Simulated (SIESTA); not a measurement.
**A self-consistent single point of RhCl₃ (C2/m, 8 atoms in the cell) with SIESTA**

Method of the run: LDA PW92, numerical atomic orbitals DZP, PseudoDojo LDA standard norm-conserving potentials (rewritten from UPF to PSML) (SIESTA).

This input was run:

```
# files in the folder: Rh.psml Cl.psml (PseudoDojo LDA standard)
SystemName  RhCl3
SystemLabel rhcl3

NumberOfAtoms                8
NumberOfSpecies              2
%block ChemicalSpeciesLabel
  1 45 Rh
  2 17 Cl
%endblock ChemicalSpeciesLabel
LatticeConstant              1.0 Ang
%block LatticeVectors
     3.000275000   -5.196550000    0.000000000
     3.000275000    5.196550000    0.000000000
    -1.959873000    0.000000000    5.883126000
%endblock LatticeVectors
AtomicCoordinatesFormat      Ang
%block AtomicCoordinatesAndAtomicSpecies
     3.000275000    3.464643816    0.000000000  1
     3.000275000   -3.464643816    0.000000000  1
     4.054086823   -1.826171601    1.312937229  2
    -0.013409823    1.826171601    4.570188771  2
    -0.013409823   -1.826171601    4.570188771  2
     4.054086823    1.826171601    1.312937229  2
     3.149073845    0.000000000    4.566364739  2
     0.891603155   -0.000000000    1.316761261  2
%endblock AtomicCoordinatesAndAtomicSpecies

XC.functional                LDA
XC.authors                   PW92
PAO.BasisSize                DZP
PAO.EnergyShift              0.005 Ry
MeshCutoff                   350 Ry
%block kgrid.MonkhorstPack
    4   0   0  0.0
    0   4   0  0.0
    0   0   3  0.0
%endblock kgrid.MonkhorstPack
OccupationFunction           FD
ElectronicTemperature        10 K

MaxSCFIterations             150
SCF.Mixer.Method             Pulay
SCF.Mixer.Weight             0.1
SCF.Mixer.History            6
SCF.DM.Tolerance             1.0E-05
Diag.ParallelOverK           true
WriteForces                  true
```

Log, with long lists cut:

```
reinit: Reading from file input.fdf

reinit: System Name: RhCl3
reinit: System Label: rhcl3

coor:   Atomic-coordinates input format  =     Cartesian coordinates
coor:                                          (in Angstroms)

siesta: Atomic coordinates (Bohr) and species
siesta:      5.66970   6.54723   0.00000  1        1
siesta:      5.66970  -6.54723   0.00000  1        2
siesta:      7.66111  -3.45096   2.48109  2        3
siesta:     -0.02534   3.45096   8.63641  2        4
siesta:     -0.02534  -3.45096   8.63641  2        5
siesta:      7.66111   3.45096   2.48109  2        6
siesta:      5.95089   0.00000   8.62918  2        7
siesta:      1.68489  -0.00000   2.48832  2        8

siesta: System type = bulk

initatomlists: Number of atoms, orbitals, and projectors:      8   116   144

siesta: ******************** Simulation parameters ****************************
redata: Spin configuration                          = none
redata: Time-Reversal Symmetry                      = T
redata: Number of Atomic Species                    =        2
redata: Mesh Cutoff                                 =   350.0000 Ry
redata: Net charge of the system                    =     0.0000 |e|
redata: Min. number of SCF Iter                     =        0
redata: Max. number of SCF Iter                     =      150
redata: SCF convergence failure will abort job
redata: SCF mix quantity                            = Hamiltonian
redata: Mix DM or H after convergence               =   F
redata: Recompute H after scf cycle                 =   F
redata: Mix DM in first SCF step                    =   T
redata: No kicks to SCF
redata: DM Mixing Weight for Kicks                  =     0.5000
redata: Require Harris convergence for SCF          =   F
redata: Harris energy tolerance for SCF             =     0.000100 eV
redata: Require DM convergence for SCF              =   T
   [... lines left out ...]
diag: Parallel distribution                         =     1 x     1
diag: Used triangular part                          = Lower
diag: Absolute tolerance                            =  0.100E-15
diag: Orthogonalization factor                      =  0.100E-05
diag: Memory factor                                 =  1.0000

superc: Internal auxiliary supercell:     5 x     5 x     5  =     125
superc: Number of atoms, orbitals, and projectors:   1000  14500  18000

                        Single-point calculation

superc: Internal auxiliary supercell:     5 x     5 x     5  =     125
superc: Number of atoms, orbitals, and projectors:   1000  14500  18000

outcell: Unit cell vectors (Ang):
        3.000275   -5.196550    0.000000
        3.000275    5.196550    0.000000
       -1.959873    0.000000    5.883126

outcell: Cell vector modules (Ang)   :    6.000482    6.000482    6.200990
outcell: Cell angles (23,13,12) (deg):     99.0926     99.0926    119.9992
outcell: Cell volume (Ang**3)        :    183.4486
new_DM -- step:     1
Initializing Density Matrix...

Attempting to read DM from file... Failed...
DM filled with atomic data:

InitMesh: MESH = 60 x 60 x 72 = 259200
InitMesh: Mesh cutoff (required, used) =   350.000   368.446 Ry

stepf: Fermi-Dirac step function
        iscf     Eharris(eV)        E_KS(eV)     FreeEng(eV)     dDmax    Ef(eV) dHmax(eV)
   scf:    1    -8986.771432    -9042.702870    -9042.702870  0.984423 -3.036613 20.994156
   scf:    2    -9069.292488    -9057.797558    -9057.797558  0.315772 -4.042323 11.604995
   scf:    3    -9064.147958    -9064.006807    -9064.006807  0.359496 -5.263013  0.702148
   scf:    4    -9062.855571    -9063.795766    -9063.795766  0.052997 -5.058158  3.072010
   scf:    5    -9063.162748    -9064.010376    -9064.010376  0.148128 -5.601170  2.046545
   scf:    6    -9064.243745    -9064.249690    -9064.249690  0.055135 -5.414053  0.229888
   [... 2 lines left out ...]
   scf:    9    -9064.253772    -9064.253717    -9064.253717  0.000776 -5.427207  0.003015
   scf:   10    -9064.253719    -9064.253718    -9064.253718  0.000077 -5.427490  0.001262
   scf:   11    -9064.253719    -9064.253719    -9064.253719  0.000047 -5.427575  0.000760
   scf:   12    -9064.253719    -9064.253719    -9064.253719  0.000097 -5.427381  0.000301
   scf:   13    -9064.253719    -9064.253719    -9064.253719  0.000007 -5.427363  0.000116
SCF Convergence by DM+H criterion
max |DM_out - DM_in|         :     0.0000068637
max |H_out - H_in|      (eV) :     0.0001162386
SCF cycle converged after 13 iterations

Using DM_out to compute the final energy and forces

siesta: E_KS(eV) =            -9064.2537

siesta: E_KS - E_eggbox =     -9064.2537

siesta: Atomic forces (eV/Ang):
     1    0.000000    0.001534   -0.000000
     2   -0.000000   -0.001534    0.000000
     3    0.006114   -0.019913   -0.160413
     4   -0.006114    0.019913    0.160413
     5   -0.006114   -0.019913    0.160413
     6    0.006114    0.019913   -0.160413
     7    0.027650    0.000000    0.157879
     8   -0.027650    0.000000   -0.157879
   Tot   -0.000000   -0.000000    0.000000
   Max    0.160413
   Res    0.080636    sqrt( Sum f_i^2 / 3N )
   Max    0.160413    constrained

Stress tensor Voigt[x,y,z,yz,xz,xy] (kbar):       36.80       37.07       34.91        0.00       -0.30       -0.00
(Free)E + p*V (eV/cell)    -9068.4052
Target enthalpy (eV/cell)    -9064.2537

siesta: Program's energy decomposition (eV):
siesta: Ebs     =     -1636.075304
siesta: Eions   =     14256.045375
siesta: Ena     =      3109.396702
siesta: Ekin    =      3017.979768
siesta: Enl     =       737.540400
siesta: Eso     =         0.000000
siesta: Edftu   =         0.000000
siesta: DEna    =        73.596547
siesta: DUscf   =         3.047764
siesta: DUext   =         0.000000
siesta: Ex      =     -1582.531785
siesta: Ec      =      -167.237739
siesta: Exc     =     -1749.769525
siesta: Eharris =     -9064.253719
siesta: Etot    =     -9064.253719
siesta: FreeEng =     -9064.253719

siesta: Atomic forces (eV/Ang):
siesta:      1    0.000000    0.001534   -0.000000
siesta:      2   -0.000000   -0.001534    0.000000
siesta:      3    0.006114   -0.019913   -0.160413
siesta:      4   -0.006114    0.019913    0.160413
siesta:      5   -0.006114   -0.019913    0.160413
siesta:      6    0.006114    0.019913   -0.160413
siesta:      7    0.027650    0.000000    0.157879
siesta:      8   -0.027650    0.000000   -0.157879
siesta: ----------------------------------------
siesta:    Tot   -0.000000   -0.000000    0.000000

siesta: Stress tensor (static) (eV/Ang**3):
siesta:     0.022968   -0.000000   -0.000184
siesta:    -0.000000    0.023135    0.000000
siesta:    -0.000184    0.000000    0.021787

siesta: Cell volume =        183.448565 Ang**3

siesta: Pressure (static):
siesta:                Solid            Molecule  Units
siesta:          -0.00024647         -0.00028262  Ry/Bohr**3
siesta:          -0.02263008         -0.02594856  eV/Ang**3
siesta:         -36.25739124        -41.57416991  kBar
```

The run converged in 13 iterations.

The starting cell comes from a database of computed structures (which also holds hypothetical and non-ambient phases and stackings), without a prior relaxation at this level. Values carry the incompleteness of an atom-centred basis. With a pressure of about -4 GPa the cell is away from its equilibrium volume at this level.
